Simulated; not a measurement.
Band offsets of InAs less AlAs at a (110) junction, both in the zinc blende type on the lattice of InP, plain interfaces, from a 7/7 superlattice relaxed at PBE. Every level ran on that geometry; hybrids on coarser meshes.

Methods: PBE (plane waves to 420 eV, PAW); HSE06 (plane waves to 420 eV, PAW); HSE06 with spin-orbit coupling (plane waves to 420 eV, PAW). Geometries and values that name no level are of the first. Values not marked SOC have no spin–orbit coupling; PBE gaps are too small against experiment. Its k-point mesh 7×5×1, Fermi–Dirac width 0.01 eV. HSE06 ran on meshes of its own (5×4×5, 4×3×1, 4×3×4); its edges and gaps are taken over the mesh and over extra points off it, mostly where PBE has its edges.

```tsv
level	valence offset (eV)	conduction offset (eV)	alignment
HSE06	+0.50	-1.05	–
HSE06+SOC	+0.55	-1.02	type I
```

Why is there no PBE row?

PBE closes the gap, or all but closes it, in a layer or in the superlattice, so band counts don't tell its edges and its line-up can't be trusted.
